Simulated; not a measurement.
## Response to strain in Si

Take Si in the diamond structure (space group Fd-3m, No. 227) as the base.

```
CELL_PARAMETERS angstrom
      0.00000     2.73515     2.73515
      2.73515     0.00000     2.73515
      2.73515     2.73515     0.00000
ATOMIC_POSITIONS crystal
  Si 0.00000 0.00000 0.00000
  Si 0.25000 0.25000 0.25000
```

Cartesian axes are those of the cell as printed.

Strains are applied to the cell and any free atomic positions relax.

The values are results of PBE, scalar-relativistic without spin-orbit coupling, not measurements.

```csv
variant,smallest direct gap,band gap,electron mass,volume per atom
base,2.55 eV,0.61 eV,"0.94 mₑ along k, 0.20 mₑ across (off the special points)",20.46 Å³
uniaxial strain ε_zz = −3.00 %,2.35 eV,0.24 eV,"0.91 mₑ along k, 0.20 mₑ across (off the special points)",19.85 Å³
uniaxial strain ε_zz = −2.50 %,2.39 eV,0.30 eV,"0.92 mₑ along k, 0.20 mₑ across (off the special points)",19.95 Å³
uniaxial strain ε_zz = −2.00 %,2.42 eV,0.37 eV,"0.92 mₑ along k, 0.20 mₑ across (off the special points)",20.05 Å³
uniaxial strain ε_zz = −1.50 %,2.45 eV,0.43 eV,"0.93 mₑ along k, 0.20 mₑ across (off the special points)",20.15 Å³
uniaxial strain ε_zz = −0.50 %,2.52 eV,0.55 eV,"0.93 mₑ along k, 0.20 mₑ across (off the special points)",20.36 Å³
uniaxial strain ε_zz = +0.50 %,2.53 eV,0.60 eV,"0.94 mₑ along k, 0.20 mₑ across (off the special points)",20.56 Å³
uniaxial strain ε_zz = +1.50 %,2.49 eV,0.56 eV,"0.93 mₑ along k, 0.20 mₑ across (off the special points)",20.77 Å³
uniaxial strain ε_zz = +2.00 %,2.45 eV,0.55 eV,"0.93 mₑ along k, 0.20 mₑ across (off the special points)",20.87 Å³
uniaxial strain ε_zz = +3.00 %,2.34 eV,0.51 eV,"0.98 mₑ along k, 0.20 mₑ across (off the special points)",21.08 Å³
```

Effective masses come from finite differences of ±0.01 Å⁻¹. Along k means along the line from Γ to the band edge. Whether these cells are dynamically stable was not tested. The zero or small gap of Si under uniaxial strain ε_zz = −3.00 % can change with the level of theory. Labels are those of the standard path for the cell's own space group.
